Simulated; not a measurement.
The parent structure is SnO (space group Cmce, No. 64; a = 4.5089 Å, b = 5.1626 Å, c = 12.1443 Å; a layered crystal, not the common tetragonal form of SnO). Axes: x, y, z lie along a, b, c of the conventional cell.

Method: r2SCAN+rVV10, PAW, 500 eV (without spin-orbit coupling).

The change: uniaxial strain ε_zz = +2.47 %, all other strain components held at zero; the atoms relax in the strained cell.

Q: Predict the stress tensor and what it implies for the stiffness.

A: Stress of the strained cell less that of the base (GPa, compression positive):
```
  -0.24    0.00    0.00
   0.00   -0.14    0.00
   0.00    0.00   -0.79
```

Then −Δσ_ii/ε with ε = 0.0247 gives secant stiffness values (nonlinear terms included at this strain): C33 ≈ 32 GPa.

Whether these cells are dynamically stable was not tested.
